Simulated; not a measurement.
The parent structure is GaAs in the zinc blende structure (space group F-43m, No. 216).

```
GaAs
1.0
    0.00000     2.82948     2.82948
    2.82948     0.00000     2.82948
    2.82948     2.82948     0.00000
Ga As
1 1
Direct
  0.00000   0.00000   0.00000
  0.25000   0.25000   0.25000
```

Cartesian axes are those of the cell as printed.

Method: PBEsol, spin-orbit coupling left out.

It is then changed as follows: the cell is scaled by 1.0100 in all directions, atoms relaxed at fixed cell.

Task: Predict the stress tensor and what it implies for the stiffness.

Result: Stress of the strained cell less that of the base (GPa, compression positive):
```
  -1.92    0.00    0.00
   0.00   -1.92    0.00
   0.00    0.00   -1.92
```

Then B = −ΔP/(ΔV/V₀) with ΔV/V₀ = 0.0303 gives secant stiffness values (nonlinear terms included at this strain): B ≈ 63 GPa.

As a check, the harmonic strain energy −½ V₀ Δσ:ε is 4.1 meV/atom; the computed energy rise is 4.2 meV/atom.

No phonon test of stability was made.
